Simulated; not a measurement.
For CsCl-type PdIn, PBE-D3(BJ) (plane waves, PAW) gives:

- lattice parameter a = 3.259 Å
- bulk modulus = 129 GPa
- cohesive energy = 4.03 eV/atom
- enthalpy of formation = -0.523 eV/atom

Q: What does r²SCAN-D4 (plane waves, PAW) give for the same quantities?

A: 
- lattice constant a: 3.257 Å (stays essentially unchanged)
- bulk modulus: 138 GPa (increases by 7.0 %)
- cohesive energy: 3.97 eV/atom (shrinks by 0.06 eV/atom)
- formation enthalpy: -0.587 eV/atom (moves by -0.064 eV/atom)

Changes are worked out from the printed values.

Unless a cell is named, each level is at its own relaxed cell (PBE-D3(BJ) 17.31, r²SCAN-D4 17.27 Å³/atom).

Levels without +SOC leave out spin–orbit coupling, which shifts energies and cells of such heavy elements.

The crystal itself was run without spin with PBE-D3(BJ), r²SCAN-D4; a magnetic state was not tried in these runs.

The program's density-functional and Hartree–Fock values are scalar-relativistic unless marked +SOC, with PAW data made under PBE.
